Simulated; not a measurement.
# A computed series for SiC: response to strain

Take SiC in the wurtzite structure (space group P6_3mc, No. 186; a = 3.056 Å, c = 5.016 Å) as the base. Axes: x lies along a and z along c of the hexagonal cell.

Strains are applied to the cell and any free atomic positions relax.

Method: LDA (PAW, scalar-relativistic without spin-orbit coupling).

Candidates:
(a) tensor shear ε_xz = +0.67 %
(b) tensor shear ε_xz = +1.33 %
(c) tensor shear ε_xz = +1.67 %
(d) tensor shear ε_xz = +0.33 %
(e) tensor shear ε_xz = +2.00 %

Notes on the quantities. energy relative to the base: free energy F.

Task: Order them by energy relative to the base, lowest first.

Result: (d) tensor shear ε_xz = +0.33 % (+0.2 meV/atom), (a) tensor shear ε_xz = +0.67 % (+0.9 meV/atom), (b) tensor shear ε_xz = +1.33 % (+3.5 meV/atom), (c) tensor shear ε_xz = +1.67 % (+5.5 meV/atom), (e) tensor shear ε_xz = +2.00 % (+7.8 meV/atom)

Whether these cells are dynamically stable was not tested.
